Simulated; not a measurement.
System: wurtzite ZnTe (metastable phase). Method: BLYP (PAW).

Numerical settings: plane-wave cutoff 520 eV, 12×12×6 k mesh (along the axes of the cell as run), Fermi–Dirac smearing 0.01 eV, scalar-relativistic PAW data made under PBE.

Computed points:

| V (Å³/atom) | E − E_lowest (meV/atom) |
|---|---|
| 30.264 | 5.99 |
| 30.895 | 1.43 |
| 31.525 | 0.00 |
| 32.156 | 1.36 |
| 32.786 | 5.22 |

Fit the third-order Birch–Murnaghan equation and give B0 and B′.

V0 = 31.521 Å³/atom, B0 = 35.5 GPa, B′ = 4.7 (fit to the energies at full precision).

Shape and atoms are relaxed at each volume.

Note: the cell is over a tenth larger than the published one: the level's own overestimate first of all, though another phase or state, or a fault of the published cell, is possible; the bulk modulus comes from volumes at which shape and atoms were relaxed.

Spin–orbit coupling is not included.

The computed numbers hold no vibrational or temperature effects.

Cost on a shared machine: about 6 core-minutes (a rough figure).
